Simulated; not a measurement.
Start from Bi2Se3 in the Bi2Te3 type structure (space group R-3m, No. 166; a = 4.144 Å, c = 28.448 Å (hexagonal axes)). Axes: x lies along a and z along c of the hexagonal cell.

Modification: uniaxial strain ε_zz = +2.75 %, all other strain components held at zero; the atoms relax in the strained cell.

Method: PBE-D3(BJ) (plane waves to 420 eV, PAW, without spin-orbit coupling).

Base, band edges from the VBM (valence, conduction): Γ 0.00, 0.16; F -1.01, 1.29; S₂ -0.72, 1.57; S₀ -0.72, 1.57; L -0.56, 0.78; H₀ -0.74, 1.57; H₂ -0.74, 1.57; T -0.54, 0.68 eV.

### Question
Give the band edges at the high-symmetry points of the new zone, measured from its valence-band maximum.

### Answer
```tsv
point	valence edge (eV)	conduction edge (eV)
Γ	0.00	0.31
T	-0.46	0.69
H₂	-0.71	1.64
H₀	-0.71	1.64
L	-0.58	0.91
S₀	-0.70	1.65
S₂	-0.70	1.65
F	-1.04	1.36
```

The gap is 0.31 eV, direct at Γ.

Spin-orbit coupling, left out here, inverts the band edges at Γ in Bi2Se3 and makes it a topological insulator, so the real gap and even the sign of its change with strain can differ from these scalar results. Whether these cells are dynamically stable was not tested.

The program is a first-principles code.
